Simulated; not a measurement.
**B on the (111) surface of germanium (H on every top atom; a constructed slab, bottom: 1 H on 1 bottom sites), one in a cell of 57 Å², started at the site 'bridge H-H (span 4.1 Å)'**

Method: PBE (plane waves to 420 eV, PAW).

Model: 41-atom slab, 13.8 Å thick at the start with caps and adatoms under the adsorbate (thin: gaps and levels are the slab's own), 3x3x1 mesh, Fermi-Dirac 0.01 eV, dipole correction, 20 atoms held, the rest relaxed; start symmetry kept, larger cells not searched; spin-polarised, ending with about 0.5 μB a cell, a value that depends on the mesh; orders that need a larger cell were not tried, no spin-orbit, no U, no dispersion correction. The slab shows no gap over 0.04 eV on its mesh. At the end it is bonded to 3 Ge. In PBE it is, or lies within 0.03 eV of, the lowest of the starts that converged.

```
Item                                                                                                                                    Result
---------------------------------------------------------------------------------------------------------------------  -----------------------
energy of the end state, in which the adsorbate ended below the top plane of the host, against an atom of alpha boron                  3.51 eV
change of the step from the bottom to the top vacuum level, against the clean slab                                                    0.021 eV
energy released by relaxation                                                                                                          2.18 eV
height of the binding atom over the mean of the host atoms within 0.3 Å of the top one                                               -169.8 pm
largest move of a host atom                                                                                                             0.90 Å
cost                                                                                                                   roughly 80 core-minutes
```

A negative adsorption energy means that the adsorbate is more stable on the surface than in its reference.
